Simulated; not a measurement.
**PBE against PBEsol: PtAs2, uniaxial strain ε_yy = −5.27 %**

Consider PtAs$_{2}$ (space group Pa-3, No. 205; a = 6.058 Å). Axes: x, y, z lie along the cube axes.

(Cell as relaxed with PBE.)

Levels (PAW): PBE (420 eV, no spin-orbit coupling); PBEsol (420 eV, no spin-orbit coupling).

Each level relaxes its own structure.

```
base                      PBE    PBEsol
-------------------  --------  --------
volume per atom      18.53 Å³  17.82 Å³
lattice parameter a   6.058 Å   5.980 Å
```

One thing is altered: the cell is compressed by 5.27 % along y with no lateral relaxation, atoms relaxed at fixed cell.

```tsv
quantity	PBE	PBEsol
energy relative to the base (free energy F)	+52 meV/atom	+56 meV/atom
stress (xx, yy, zz, yz, xz, xy; compression positive)	(4.08, 18.06, 3.96, 0.00, 0.00, 0.00) GPa	(4.85, 20.06, 4.72, 0.00, 0.00, 0.00) GPa
shortest interatomic distance	2.414 Å	2.390 Å
```

PBE's energy relative to the base lies 3.7 meV/atom below PBEsol's; PBE's shortest interatomic distance lies 0.024 Å above PBEsol's (1.0 %). Neither level is exact; PBEsol is the comparison here, not a measurement.

Whether these cells are dynamically stable was not tested.
